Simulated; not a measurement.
A frame of ab initio MD of molten Si37O77 on silicon (111), 1026 fs into this leg, kinetic temperature 3488 K, at a set volume with crystal atoms held. The leg lasts 1.0 ps and starts with fresh velocities, so the frame isn't in equilibrium. It is a model cell: composition and starting density were chosen by hand.

```
O77Si109
1.0
   11.60360     0.00000     0.00000
    0.00000    13.39870     0.00000
    0.00000     0.00000    20.77104
Si O
109 77
Cartesian
  1.93400   1.11700   0.30000
  0.00000   4.46600   0.30000
  1.93400   7.81600   0.30000
  0.00000  11.16600   0.30000
  5.80200   1.11700   0.30000
  3.86800   4.46600   0.30000
  5.80200   7.81600   0.30000
  3.86800  11.16600   0.30000
  9.67000   1.11700   0.30000
  7.73600   4.46600   0.30000
  9.67000   7.81600   0.30000
  7.73600  11.16600   0.30000
  0.00000   0.00000   1.09000
  1.93400   3.35000   1.09000
  0.00000   6.69900   1.09000
  1.93400  10.04900   1.09000
  3.86800   0.00000   1.09000
  5.80200   3.35000   1.09000
  3.86800   6.69900   1.09000
  5.80200  10.04900   1.09000
  7.73600   0.00000   1.09000
  9.67000   3.35000   1.09000
  7.73600   6.69900   1.09000
  9.67000  10.04900   1.09000
  0.00000   0.00000   3.45800
  1.93400   3.35000   3.45800
  0.00000   6.69900   3.45800
  1.93400  10.04900   3.45800
  3.86800   0.00000   3.45800
  5.80200   3.35000   3.45800
  3.86800   6.69900   3.45800
  5.80200  10.04900   3.45800
  7.73600   0.00000   3.45800
  9.67000   3.35000   3.45800
  7.73600   6.69900   3.45800
  9.67000  10.04900   3.45800
  0.00000   2.23300   4.24800
  1.93400   5.58300   4.24800
  0.00000   8.93200   4.24800
  1.93400  12.28200   4.24800
  3.86800   2.23300   4.24800
  5.80200   5.58300   4.24800
  3.86800   8.93200   4.24800
  5.80200  12.28200   4.24800
  7.73600   2.23300   4.24800
  9.67000   5.58300   4.24800
  7.73600   8.93200   4.24800
  9.67000  12.28200   4.24800
  0.00000   2.23300   6.61600
  1.93400   5.58300   6.61600
  0.00000   8.93200   6.61600
  1.93400  12.28200   6.61600
  3.86800   2.23300   6.61600
  5.80200   5.58300   6.61600
  3.86800   8.93200   6.61600
  5.80200  12.28200   6.61600
  7.73600   2.23300   6.61600
  9.67000   5.58300   6.61600
  7.73600   8.93200   6.61600
  9.67000  12.28200   6.61600
  1.93400   1.11700   7.40600
  0.00000   4.46600   7.40600
  1.93400   7.81600   7.40600
  0.00000  11.16600   7.40600
  5.80200   1.11700   7.40600
  3.86800   4.46600   7.40600
  5.80200   7.81600   7.40600
  3.86800  11.16600   7.40600
  9.67000   1.11700   7.40600
  7.73600   4.46600   7.40600
  9.67000   7.81600   7.40600
  7.73600  11.16600   7.40600
 13.98977   8.81300  15.68618
  9.82498   8.30690  14.24318
 11.50259  10.00486  16.53145
  8.73272   6.36070   9.81519
  7.89029   3.11714  13.32554
  3.67277  15.02144  11.53008
  1.67891   5.40502   9.47393
  1.48680   6.67317  18.10937
 11.57266  10.96803  10.58463
  8.44656   9.30312  17.04550
  9.95963   6.71626  18.25317
  6.11019  11.37024  12.35444
  4.91158  -2.17300  17.35813
  5.54746   9.22635  14.99803
  6.65179   3.31071  15.40269
  2.61781   5.10158  12.63264
  0.44304   1.80897  15.60929
  0.73960   6.92283  14.04006
  8.12144   5.10786  17.93249
  6.70221  12.32913  18.55936
  1.87079  14.09165  17.91894
  9.67099   0.70585  17.99339
 11.01100   5.40277  11.78246
  6.61224   6.91676  13.36227
  3.35553  11.81189  10.60030
  5.02379   4.64308  13.20205
  3.08434   2.42740  13.98503
  5.99053   7.06070  18.01469
  7.90216  13.21493   9.31153
  9.06990   9.30975  11.69959
 10.79993   2.88234  13.23133
  3.57993   4.91088  18.41561
  7.98022  12.19897  15.63871
  4.41596   2.23632  16.79677
  7.79070  13.66459  12.35491
 10.88656  -0.01993  13.00221
  0.45450  11.61729  18.07554
  2.03093   3.96448  13.39968
 11.67945   3.80204  12.13136
  6.07182  12.37585  17.16391
 -0.10614   5.97748  18.22756
  3.20147  -0.04885  11.10602
  7.28091   4.64714  19.23908
 10.00088   5.74877  10.68554
  3.41208   1.32277  17.70459
  2.37769   1.60234  12.77919
  1.81509   7.14033   8.78998
  0.57065   0.45352  14.28758
  1.57521  12.51885  17.66974
  6.07743   8.20637  13.96055
 -0.41804  11.98290  11.69974
  4.26819  11.63557   9.27200
  4.30803   1.61885  15.34314
  3.92639   8.97961  15.23831
  4.75289  11.00329  11.53456
  9.19009   3.83534  13.72335
 10.93096   6.98825  14.86112
  1.97560   5.52615  11.22578
  1.79287   7.41266  19.33083
 -1.35368   4.30964  20.42777
  1.88872  11.39894  10.81795
  7.22609  11.71427   9.08800
  0.16160   4.58233   9.35074
  5.47855   4.46688  14.91767
  4.82338   5.86603  18.09365
  1.97288   2.11792  15.34944
  0.44902  10.60557  19.53155
  5.45016   4.22789   7.62111
  9.04093   8.72520  15.57033
  6.83976   4.10620  12.35364
  8.05936  10.67099  11.85094
 10.80754  12.89501  18.61638
  6.11123  15.86205  16.72183
  2.02597   5.11620  18.61222
  8.26170   1.56409  13.10285
  5.74947  10.42478  13.88373
  8.35413   7.96147  11.09194
  2.90827   4.81235   8.73108
  9.48997   7.83047   9.17742
  6.41460  12.85374  12.63422
  9.17917  14.34861   8.94042
  5.90259   8.78256  16.64065
  8.02256   4.51820  16.21805
  6.58611   0.53051   8.84470
 10.69996   9.61344  11.11738
  5.59497   7.80822  19.50119
  2.07551   6.08576  13.88309
 10.21952   8.93493  12.98534
 10.03107   7.78486  19.56933
 11.61410   6.39731  12.69498
  0.38462   1.36601  17.11679
 12.00999  10.04887  14.96249
  8.08969  13.08054  10.89537
 -0.57500  10.93103   8.87774
  3.78430   3.61403  17.33937
 13.39816   9.85730  16.75961
 -0.57641   4.34238   1.79230
  7.56347   6.65251  17.60378
 -0.93021   8.58283  17.42054
 10.73232   1.52633  12.25274
  9.34638  14.88022  19.23025
  8.37049   6.88567  13.90275
  4.31435   3.06029  13.17809
  9.36209  12.60664  13.08960
  5.78960   0.27922  19.59434
  1.99365  14.65191  19.54576
  8.67182  -0.72289  17.10725
  4.10476   5.15030  11.98746
  8.00419  11.34248  -1.98836
  5.08424  11.30612  -1.62760
  1.72159   8.25142  14.26392
 11.21672   3.11126  15.03427
  2.05439   7.32349  16.86305
  5.13771   8.85846   8.51280
```

These are PBE, scalar-relativistic without spin-orbit coupling (plane waves to 420 eV, PAW) values and carry that method's errors. Sampling: the zone centre alone; Fermi-Dirac width 0.1 eV; no spin polarisation. One k-point is coarse where levels lie close to the Fermi energy, as here: forces can move by some tenths of an eV/Å on a denser mesh.

Q: Give the forces on the atoms.

A: 
| atom | Fx | Fy | Fz |
|---|---|---|---|
| Si1 | -0.12 | -0.19 | 4.32 |
| Si2 | 6.93 | 3.29 | 0.52 |
| Si3 | -0.68 | -0.85 | -1.67 |
| Si4 | 0.57 | -0.68 | 0.03 |
| Si5 | 0.36 | -1.56 | -0.11 |
| Si6 | 0.05 | -0.01 | -1.36 |
| Si7 | 0.02 | -0.07 | 2.96 |
| Si8 | 1.18 | 0.33 | 0.07 |
| Si9 | -0.41 | 0.71 | -1.14 |
| Si10 | -1.23 | -0.17 | -0.97 |
| Si11 | -0.18 | -0.02 | 4.35 |
| Si12 | 0.46 | 0.15 | -0.72 |
| Si13 | 0.07 | -0.04 | -0.63 |
| Si14 | 0.71 | -0.29 | -0.49 |
| Si15 | 0.79 | 0.97 | 0.17 |
| Si16 | -0.18 | 0.02 | -0.44 |
| Si17 | -0.09 | 0.14 | -0.06 |
| Si18 | -0.24 | 0.56 | -0.64 |
| Si19 | 0.07 | -0.04 | 0.21 |
| Si20 | -0.24 | -0.07 | -0.34 |
| Si21 | 0.12 | 0.43 | 0.16 |
| Si22 | -1.59 | 0.28 | 0.58 |
| Si23 | -0.03 | 0.07 | -0.25 |
| Si24 | -0.11 | -0.01 | -0.39 |
| Si25 | -0.12 | -0.10 | 0.15 |
| Si26 | -0.20 | 0.13 | -0.03 |
| Si27 | 0.01 | 0.01 | -0.25 |
| Si28 | 0.27 | 0.03 | 0.09 |
| Si29 | 0.02 | -0.24 | 0.05 |
| Si30 | 0.17 | -0.41 | -0.02 |
| Si31 | -0.22 | 0.09 | -0.05 |
| Si32 | 0.06 | 0.18 | 0.02 |
| Si33 | 0.08 | -0.23 | 0.08 |
| Si34 | -0.80 | -0.49 | 0.18 |
| Si35 | 0.14 | 0.02 | 0.18 |
| Si36 | -0.06 | 0.12 | 0.01 |
| Si37 | -0.21 | 0.18 | -0.02 |
| Si38 | -0.18 | -0.21 | 0.15 |
| Si39 | 0.06 | -0.26 | -0.06 |
| Si40 | 0.01 | -0.13 | -0.11 |
| Si41 | 0.23 | 0.03 | -0.11 |
| Si42 | -0.26 | -0.04 | -0.08 |
| Si43 | -0.14 | -0.05 | -0.06 |
| Si44 | -0.10 | -0.02 | 0.07 |
| Si45 | 0.14 | 0.40 | 0.24 |
| Si46 | 0.15 | -0.13 | 0.04 |
| Si47 | 0.01 | 0.15 | -0.04 |
| Si48 | -0.22 | 0.02 | 0.04 |
| Si49 | 0.45 | -0.27 | 0.66 |
| Si50 | 0.04 | 0.60 | -2.90 |
| Si51 | 0.00 | 0.27 | -0.15 |
| Si52 | 0.00 | 0.26 | 0.65 |
| Si53 | -1.38 | -0.55 | 0.60 |
| Si54 | 2.04 | 1.11 | -0.30 |
| Si55 | -0.09 | 0.47 | 1.01 |
| Si56 | -0.25 | -0.10 | -1.15 |
| Si57 | -0.32 | -0.10 | -0.63 |
| Si58 | 0.30 | 0.03 | 0.15 |
| Si59 | 0.34 | -0.20 | 0.06 |
| Si60 | 0.38 | -0.02 | -0.66 |
| Si61 | 0.14 | 0.05 | -0.20 |
| Si62 | -0.01 | 0.01 | 1.26 |
| Si63 | 0.24 | 0.37 | -3.76 |
| Si64 | 0.00 | -0.01 | -2.41 |
| Si65 | 1.92 | -1.10 | 0.34 |
| Si66 | -3.66 | -1.39 | -0.64 |
| Si67 | -0.28 | 1.16 | 0.62 |
| Si68 | 1.08 | 1.03 | 2.50 |
| Si69 | -0.27 | 0.13 | -1.90 |
| Si70 | 1.25 | 0.86 | -0.07 |
| Si71 | -0.08 | 0.01 | 1.74 |
| Si72 | -1.42 | 0.74 | 1.39 |
| Si73 | -1.29 | -1.86 | -0.10 |
| Si74 | -2.33 | -8.80 | 7.04 |
| Si75 | 2.77 | -2.49 | -0.97 |
| Si76 | -0.48 | 4.12 | 0.63 |
| Si77 | -6.43 | 2.64 | 0.28 |
| Si78 | -2.48 | -2.70 | -0.31 |
| Si79 | -1.75 | 2.77 | 3.54 |
| Si80 | -4.76 | -5.97 | -2.16 |
| Si81 | 0.44 | -1.79 | -0.17 |
| Si82 | 1.64 | -0.71 | -1.23 |
| Si83 | 4.78 | 0.68 | 0.07 |
| Si84 | -0.96 | -7.46 | 0.86 |
| Si85 | -3.20 | -1.85 | 0.91 |
| Si86 | -3.14 | 1.06 | 1.64 |
| Si87 | 1.18 | 2.51 | 0.99 |
| Si88 | -1.68 | 3.71 | -0.71 |
| Si89 | 1.56 | -0.42 | -4.99 |
| Si90 | 1.16 | 2.14 | 1.51 |
| Si91 | 0.82 | -0.94 | -4.06 |
| Si92 | 0.19 | 0.89 | 7.76 |
| Si93 | 1.05 | 3.63 | 0.93 |
| Si94 | 3.02 | -5.32 | -4.65 |
| Si95 | 1.31 | -5.83 | -0.88 |
| Si96 | 5.52 | -3.89 | -0.26 |
| Si97 | 4.07 | 0.91 | 0.79 |
| Si98 | 6.78 | -3.14 | 1.53 |
| Si99 | -3.75 | -0.30 | 3.99 |
| Si100 | -1.49 | 1.51 | 0.36 |
| Si101 | 0.46 | 0.48 | 0.65 |
| Si102 | 1.07 | 0.40 | -1.21 |
| Si103 | -0.39 | 2.22 | 2.01 |
| Si104 | 1.65 | -4.82 | 1.04 |
| Si105 | 0.84 | 0.30 | 1.52 |
| Si106 | 0.06 | 0.20 | -0.77 |
| Si107 | 3.94 | -4.62 | 0.20 |
| Si108 | 0.62 | -1.79 | -0.81 |
| Si109 | -8.14 | -3.09 | 3.74 |
| O110 | 0.72 | -6.90 | 3.17 |
| O111 | -3.92 | 2.60 | -0.12 |
| O112 | -0.38 | 1.24 | -4.35 |
| O113 | -1.46 | 1.99 | -1.00 |
| O114 | 1.75 | 1.90 | 0.24 |
| O115 | 1.10 | -0.61 | 1.60 |
| O116 | -0.88 | -0.37 | -0.09 |
| O117 | -1.32 | -2.93 | 0.12 |
| O118 | 2.46 | -1.23 | -1.73 |
| O119 | -1.01 | -3.35 | 6.05 |
| O120 | -4.52 | -0.49 | -0.58 |
| O121 | 5.62 | 3.34 | -1.02 |
| O122 | -0.38 | -0.42 | 0.13 |
| O123 | -0.01 | 4.42 | 2.30 |
| O124 | -1.67 | -0.88 | -4.19 |
| O125 | -1.02 | 0.82 | -3.66 |
| O126 | -0.13 | 0.39 | -0.11 |
| O127 | 0.01 | 1.21 | 0.51 |
| O128 | 6.03 | -0.27 | -1.83 |
| O129 | -0.46 | 2.19 | -0.12 |
| O130 | -2.94 | 0.58 | -5.41 |
| O131 | 2.01 | 5.86 | 9.00 |
| O132 | -4.33 | -1.90 | -4.06 |
| O133 | -5.17 | -3.50 | -1.10 |
| O134 | 3.15 | -2.07 | -2.69 |
| O135 | 2.83 | 1.22 | -2.49 |
| O136 | -0.25 | 0.38 | -1.27 |
| O137 | 1.98 | 2.61 | -1.48 |
| O138 | 2.16 | 1.29 | -0.88 |
| O139 | 0.14 | 2.33 | -1.59 |
| O140 | 0.68 | 0.57 | 1.33 |
| O141 | -1.66 | 2.05 | 0.86 |
| O142 | -0.34 | -1.59 | 1.84 |
| O143 | -1.59 | -1.42 | 0.81 |
| O144 | 0.74 | -0.85 | -0.87 |
| O145 | -0.11 | 0.04 | 0.86 |
| O146 | 0.15 | 1.02 | -1.66 |
| O147 | -1.19 | -0.18 | -0.89 |
| O148 | 0.92 | 3.23 | -0.33 |
| O149 | -0.55 | -0.23 | 1.20 |
| O150 | 2.35 | -1.75 | 0.78 |
| O151 | 0.46 | -1.93 | -3.85 |
| O152 | 0.28 | 3.52 | 1.67 |
| O153 | -0.78 | -1.95 | 1.84 |
| O154 | 1.45 | -0.75 | 0.58 |
| O155 | -1.46 | -1.06 | 3.33 |
| O156 | -2.96 | 3.43 | -0.83 |
| O157 | 0.52 | 2.14 | -3.83 |
| O158 | 1.15 | -0.40 | -5.09 |
| O159 | 2.16 | -0.33 | -0.57 |
| O160 | -1.15 | 2.50 | -3.20 |
| O161 | -0.79 | -1.30 | -4.10 |
| O162 | 0.15 | 3.09 | 0.10 |
| O163 | 1.61 | -0.91 | 3.10 |
| O164 | -4.27 | 0.56 | 1.04 |
| O165 | 0.40 | 2.12 | 0.59 |
| O166 | 1.26 | 0.77 | 4.75 |
| O167 | -0.08 | 2.87 | 1.13 |
| O168 | -0.13 | 0.17 | 1.63 |
| O169 | -1.15 | -1.79 | 2.76 |
| O170 | -3.60 | 1.96 | 0.56 |
| O171 | -0.16 | 1.74 | -0.95 |
| O172 | -0.01 | -0.71 | 1.91 |
| O173 | -1.37 | 2.30 | 6.35 |
| O174 | -1.79 | 1.24 | -1.41 |
| O175 | 2.92 | 0.95 | -0.43 |
| O176 | -0.76 | 3.07 | 1.28 |
| O177 | 2.17 | -0.59 | -1.98 |
| O178 | -1.54 | -0.97 | -5.70 |
| O179 | -0.03 | 1.44 | -2.34 |
| O180 | 1.12 | 1.40 | 0.77 |
| O181 | -2.08 | 0.47 | 3.61 |
| O182 | 0.67 | -0.10 | -2.06 |
| O183 | -0.59 | 0.70 | 0.87 |
| O184 | -1.09 | -1.89 | -2.93 |
| O185 | 1.78 | 1.66 | -4.57 |
| O186 | 0.08 | -1.50 | -0.90 |
(forces in eV/Å)
